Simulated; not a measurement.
Pressure series in HfO2

Consider HfO₂ (space group Pca2_1, No. 29; a = 5.247 Å, b = 5.030 Å, c = 5.059 Å).

Cell and atoms are relaxed at each pressure.

Calculations: DFT with r2SCAN, PAW potentials and a 500 eV plane-wave cutoff, no spin-orbit coupling.

Question: Only one of these has a direct gap. Which?
A) pressure −2 GPa
B) pressure 18 GPa
C) pressure 60 GPa
D) pressure 4.2 GPa
E) pressure −1 GPa

Answer: C, pressure 60 GPa. Computed: pressure 60 GPa: direct at X; pressure −1 GPa: indirect, Γ → k = (0.200, 0.400, 0.400) in the run's primitive reciprocal basis; pressure 18 GPa: indirect, Γ → Y; pressure −2 GPa: indirect, Γ → k = (0.200, 0.400, 0.400) in the run's primitive reciprocal basis; pressure 4.2 GPa: indirect, Γ → k = (0.200, 0.400, 0.400) in the run's primitive reciprocal basis

Spin-orbit coupling, missing from the scalar runs, can matter with Hf. Load acts through the strain it causes; cell and atoms are relaxed under it. No phonon test of stability was made. No other phases were tried under pressure. Along this pressure series the structure jumps between pressure 30 GPa and pressure 45 GPa; cells beyond that are another form of it. This is not the structure that HfO2 has at room temperature and ambient pressure. Labels are those of the standard path for the cell's own space group.
